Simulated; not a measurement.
rock salt PbTe, (001) cell, strained to PbSe (held in plane at the lattice of PbSe): strain -5.33 and -5.33 % in plane, +0.52 % along the normal after relaxing.

```
CELL_PARAMETERS angstrom
      4.39734     0.00000     0.00000
      0.00000     4.39734     0.00000
      0.00000     0.00000     6.60330
ATOMIC_POSITIONS crystal
  Pb 0.00000 0.00000 0.00000
  Te 0.50000 0.50000 0.00000
  Pb 0.50000 0.50000 0.50000
  Te 0.00000 0.00000 0.50000
```

Methods: PBE (plane waves to 420 eV, PAW); PBE with spin-orbit coupling (plane waves to 420 eV, PAW); HSE06 (plane waves to 420 eV, PAW); HSE06 with spin-orbit coupling (plane waves to 420 eV, PAW). Geometries and values that name no level are of the first. Values not marked SOC have no spin–orbit coupling. Its k-point mesh 7×7×5, Fermi–Dirac width 0.01 eV. HSE06 ran on meshes of its own (5×5×3, 4×4×3); its edges and gaps are taken over the mesh and over extra points off it, mostly where PBE has its edges.

All levels ran on one geometry.

```
level       mesh  gap (eV)  valence edge over the mean potential (eV)  conduction edge (eV)
---------  -----  --------  -----------------------------------------  --------------------
PBE        7×7×5      0.41                                       2.79                  3.19
HSE06      5×5×3       [?]                                        [?]                   [?]
PBE+SOC    7×7×5      0.06                                          –                     –
HSE06+SOC  4×4×3       [?]                                        [?]                   [?]
```

Question: Complete the blanks.

Answer: 
- HSE06, gap (eV): 0.75
- HSE06, valence edge over the mean potential (eV): 2.56
- HSE06, conduction edge (eV): 3.31
- HSE06+SOC, gap (eV): 0.15
- HSE06+SOC, valence edge over the mean potential (eV): 2.50
- HSE06+SOC, conduction edge (eV): 2.65
